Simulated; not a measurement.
Band-edge transport in semiconductors and insulators: AlP (F-43m) under several functionals (unnamed code with spin-orbit coupling). The PBE cell:

```xyz
2
Lattice="0.0000 2.7538 2.7538 2.7538 0.0000 2.7538 2.7538 2.7538 0.0000" Properties=species:S:1:pos:R:3 pbc="T T T"
Al     0.0000     0.0000     0.0000
P      4.1308     4.1308     4.1308
```

```json
[
 {"Functional": "PBE", "cell relaxed with": "PBE", "volume (Å³/atom)": "20.88", "band gap": "1.61 eV", "electron conductivity mass": "0.35 mₑ", "hole conductivity mass": "0.71 mₑ", "Seebeck coefficient, n-type 1e19 cm⁻³": "-268 μV/K"},
 {"Functional": "PBEsol", "cell relaxed with": "PBEsol", "volume (Å³/atom)": "20.47", "band gap": "1.43 eV", "electron conductivity mass": "0.33 mₑ", "hole conductivity mass": "0.68 mₑ", "Seebeck coefficient, n-type 1e19 cm⁻³": "-263 μV/K"},
 {"Functional": "HSE06", "cell relaxed with": "PBEsol", "volume (Å³/atom)": "20.47", "band gap": "2.26 eV", "electron conductivity mass": "0.33 mₑ", "hole conductivity mass": "0.67 mₑ", "Seebeck coefficient, n-type 1e19 cm⁻³": "-260 μV/K"}
]
```

For the band gap, PBE gives 1.61 eV and HSE06 2.26 eV: PBE lies 28 % below.

Masses are for dilute carriers at 300 K, harmonic means over directions unless an axis is named. Seebeck coefficients are for the stated density at 300 K, with one relaxation time for all states and whether or not that doping can be reached.
